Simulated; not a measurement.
A relaxation of the atoms of ZnS (P3m1, 4 atoms in the cell) with the program.

Computed with PBEsol, default PAW files made with PBE (plane waves).

The change in words: one atom moved by 0.15 angstrom; relax: default → atoms; relax.f_tol: default → 0.2 eV/Å. Reference geometry:
```yaml
crystal:
  lattice:
    - [1.90045, -3.29168, 0.00000]
    - [1.90045, 3.29168, 0.00000]
    - [0.00000, 0.00000, 6.22870]
  atoms:
    - { symbol: Zn, position: [0.66667, 0.33333, 0.50000] }
    - { symbol: Zn, position: [0.33333, 0.66667, 0.00000] }
    - { symbol: S, position: [0.66667, 0.33333, 0.87500] }
    - { symbol: S, position: [0.33333, 0.66667, 0.37500] }
```

Reference input (self-consistent single point, DFT, PBEsol, plane waves, default PAW files made with PBE): basis.ecutwfc = 420 eV; kpoints.mp_grid.grid = 8 8 4; hamiltonian.xc = pbesol; hamiltonian.pseudopotentials = {kind: paw} (the program's default PAW files); scf.occupations.method = fermi_dirac; scf.occupations.width = 0.02 eV. This run's input differs from it in these lines:

```diff
@@ -6,3 +6,3 @@
   atoms:
-    - { symbol: Zn, position: [0.666667, 0.333333, 0.500000] }
+    - { symbol: Zn, position: [0.666667, 0.333333, 0.524082] }
     - { symbol: Zn, position: [0.333333, 0.666667, 0.000000] }
@@ -19,2 +19,4 @@
   occupations: { method: fermi_dirac, width: 0.02 }
+relax:
+  f_tol: 0.2
 output:
```

The program printed (abridged):

```
   [... SCF lines of the steps left out ...]
relax step   1: F+E_penalty+E_count = -8334.76716212 eV  Δ(F+E_penalty+E_count) = +0.000e0 eV  max|allowed force component| = 1.483e0 eV/Å  Δτ_max = 0.0000 Å  (6 SCF iters, dr2 threshold 1.00e-4 eV, accepted)
relax step   2: F+E_penalty+E_count = -8334.83611398 eV  Δ(F+E_penalty+E_count) = -6.895e-2 eV  max|allowed force component| = 7.583e-1 eV/Å  Δτ_max = 0.0499 Å  (6 SCF iters, dr2 threshold 1.00e-4 eV, accepted)
relax step   3: F+E_penalty+E_count = -8334.86680470 eV  Δ(F+E_penalty+E_count) = -3.069e-2 eV  max|allowed force component| = 3.597e-2 eV/Å  Δτ_max = 0.0579 Å  (8 SCF iters, accepted)
the relaxation is at rest under the 6 symmetry operations that the run kept from its start: a minimum is not shown …
Free energy (F): -8334.866805 eV
Internal energy: -8334.866805 eV  (E = F + TS)
E sigma→0 (E₀):  -8334.866805 eV
Fermi energy:    6.925756 eV
--- Forces (eV/Å), atoms counted from 1 ---
  atom   1  Zn    -0.00000000     0.00000000    -0.03598183
  atom   2  Zn    -0.00000000    -0.00000000    -0.02956715
  atom   3  S      0.00000000     0.00000000     0.03031125
  atom   4  S      0.00000000    -0.00000000     0.03521017
--- Stress (GPa, compression-positive) ---
       -1.124501       0.000000       0.000000
       -0.000000      -1.124501       0.000000
   [... lines left out ...]
  atoms:
    - { symbol: Zn, position: [0.6666666666666666, 0.33333333333333326, 0.5067665040342614] }
    - { symbol: Zn, position: [0.33333333333333326, 0.6666666666666666, 0.0066388921841002615] }
    - { symbol: S, position: [0.6666666666666666, 0.33333333333333326, 0.8803798212349505] }
    - { symbol: S, position: [0.33333333333333326, 0.6666666666666666, 0.3802967825466877] }
```

The run converged.  The full log also holds: “iter 5 did not close the SCF: its close was put off for the readings that it lacked (scf_convergence_deferred on its scf_iter line)”.

Summary of the result:
| Item | Value |
|---|---|
| Free energy E − TS (on the zero of these files) | -8334.8668 eV |
| Top of the valence band (on the code's own zero) | 5.87 eV |
| Gap on the k-point mesh | 2.10 eV |
| Pressure | -1.01 GPa |
| Largest force (vector length) | 0.036 eV/Å |
| Relaxation steps | 3 |

The starting cell has typed, rounded lattice constants, without a prior relaxation at this level. Its lattice was rescaled by up to half a per cent. For this run, on top of that: one atom moved by 0.15 angstrom. The relaxation keeps the symmetry of its start, so its end need not be a minimum. The program's pressure includes its estimate of the finite-basis (Pulay) stress.

Keys are those of the program.
